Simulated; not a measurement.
**Carrier doping in SiC**

Start from SiC (space group Pnma, No. 62).

```xyz
8
Lattice="5.8755 0.0000 0.0000 0.0000 3.1408 0.0000 0.0000 0.0000 5.1969" Properties=species:S:1:pos:R:3 pbc="T T T"
Si     3.8725     2.3556     4.7029
Si     4.9407     0.7852     2.1044
Si     2.0030     0.7852     0.4941
Si     0.9347     2.3556     3.0925
C      1.9189     2.3556     4.6472
C      1.0189     0.7852     2.0487
C      3.9566     0.7852     0.5497
C      4.8566     2.3556     3.1482
```

Carriers are added at fixed cell with a uniform background; the Fermi–Dirac width is that of 300 K.

Computed with Kohn–Sham DFT with the PBE functional, run with PAW and 420 eV plane waves, without spin-orbit coupling.

```csv
case,largest internal atomic displacement,gap character,gap between the host's bands
undoped,–,"indirect, Γ → U",2.54 eV
electrons 2.0×10^21 cm⁻³,0.013 Å,"indirect, Γ → U",2.52 eV
electrons 3.0×10^21 cm⁻³,0.022 Å,"indirect, Γ → U",2.50 eV
electrons 7.0×10^21 cm⁻³,0.056 Å,"indirect, Γ → U",2.45 eV
electrons 2.0×10^22 cm⁻³,0.122 Å,"indirect, k = (0.125, 0.067, 0) in the run's primitive reciprocal basis → k = (0, 0.467, 0) in the run's primitive reciprocal basis",2.20 eV
holes 2.0×10^21 cm⁻³,0.002 Å,"indirect, Γ → U",2.60 eV
holes 3.0×10^21 cm⁻³,0.003 Å,"indirect, Γ → U",2.63 eV
holes 7.0×10^21 cm⁻³,0.015 Å,"indirect, Γ → U",2.77 eV
holes 2.0×10^22 cm⁻³,0.087 Å,"indirect, k = (0.125, 0.133, 0) in the run's primitive reciprocal basis → U",3.05 eV
```

Carriers are added with a uniform compensating background; total energy and stress of such cells depend on the potential's zero and are not compared. Relaxations can't break the symmetry they start with, and stability was not tested. SiC in this structure type is a model phase that may not exist. This is not the ambient-pressure structure of SiC.
